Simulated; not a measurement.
Starting structure for the (102) surface of tetragonal WSi2 in its 1x1 cell (cut with top plane Si, bottom plane Si), outermost plane spacing 0.40 Å in the ideal cut (one of several cuts of this face), with 2 Si a cell over the bulk's ratio.

```yaml
crystal:
  lattice:
    - [3.22917, 0.00000, 0.00000]
    - [0.00000, 10.17893, 0.00000]
    - [0.00000, 0.00000, 26.50000]
  atoms:
    - { symbol: Si, position: [0.50000, 0.80052, 0.30401] }
    - { symbol: Si, position: [0.00000, 0.59884, 0.31924] }
    - { symbol: W, position: [0.50000, 0.39936, 0.33517] }
    - { symbol: Si, position: [0.00000, 0.19988, 0.35110] }
    - { symbol: Si, position: [0.50000, 0.99820, 0.36634] }
    - { symbol: W, position: [0.00000, 0.79872, 0.38227] }
    - { symbol: Si, position: [0.50000, 0.59924, 0.39820] }
    - { symbol: Si, position: [0.00000, 0.39755, 0.41343] }
    - { symbol: W, position: [0.50000, 0.19808, 0.42936] }
    - { symbol: Si, position: [0.00000, 0.99860, 0.44529] }
    - { symbol: Si, position: [0.50000, 0.79691, 0.46052] }
    - { symbol: W, position: [0.00000, 0.59743, 0.47645] }
    - { symbol: Si, position: [0.50000, 0.39796, 0.49238] }
    - { symbol: Si, position: [0.00000, 0.19627, 0.50762] }
    - { symbol: W, position: [0.50000, 0.99679, 0.52355] }
    - { symbol: Si, position: [0.00000, 0.79731, 0.53948] }
    - { symbol: Si, position: [0.50000, 0.59563, 0.55471] }
    - { symbol: W, position: [0.00000, 0.39615, 0.57064] }
    - { symbol: Si, position: [0.50000, 0.19667, 0.58657] }
    - { symbol: Si, position: [0.00000, 0.99499, 0.60180] }
    - { symbol: W, position: [0.50000, 0.79551, 0.61773] }
    - { symbol: Si, position: [0.00000, 0.59603, 0.63366] }
    - { symbol: Si, position: [0.50000, 0.39435, 0.64890] }
    - { symbol: W, position: [0.00000, 0.19487, 0.66483] }
    - { symbol: Si, position: [0.50000, 0.99539, 0.68076] }
    - { symbol: Si, position: [0.00000, 0.79370, 0.69599] }
```

The numbers are results of PBE (plane waves to 420 eV, PAW), not measurements.

Slab: 26 atoms, Si18W8, 10.4 Å thick at the start (thin: gaps and levels are the slab's own); k 12x4x1, smearing 0.1 eV, dipole-corrected; all atoms relaxed; held to the start's symmetry, so lower structures may exist; no spin, no spin-orbit, no U.

Q: Which atoms move most when this structure relaxes, how far, and what energy is gained?

A: the energy falls by 0.65 eV. Moves over a fifth of the largest (Å, atoms counted from 1):

| atom | Δx | Δy | Δz |
|---|---|---|---|
| Si5 | 0.00 | -0.03 | -0.17 |
| Si22 | 0.00 | 0.03 | 0.17 |
| Si1 | 0.00 | 0.12 | -0.05 |
| Si2 | 0.00 | -0.06 | 0.11 |
| Si25 | 0.00 | 0.06 | -0.11 |
| Si26 | 0.00 | -0.12 | 0.05 |
| W3 | 0.00 | 0.02 | 0.12 |
| W6 | 0.00 | -0.10 | 0.06 |
| W21 | 0.00 | 0.10 | -0.06 |
| W24 | 0.00 | -0.02 | -0.12 |
| Si4 | 0.00 | -0.01 | -0.11 |
| Si23 | 0.00 | 0.01 | 0.11 |
| Si10 | 0.00 | -0.03 | -0.10 |
| Si17 | 0.00 | 0.03 | 0.10 |
| W12 | 0.00 | -0.02 | 0.05 |
| W15 | 0.00 | 0.02 | -0.05 |
| Si7 | 0.00 | -0.04 | 0.02 |
| Si20 | 0.00 | 0.04 | -0.02 |

Path of the relaxation:

| step | E − E_final (eV) | largest force component (eV/Å) |
|---|---|---|
| 1 | 0.648 | 1.521 |
| 2 | 0.236 | 1.176 |
| 3 | 0.067 | 0.257 |
| 4 | 0.013 | 0.220 |
| 6 | 0.001 | 0.054 |
| 7 | 0.000 | 0.015 |
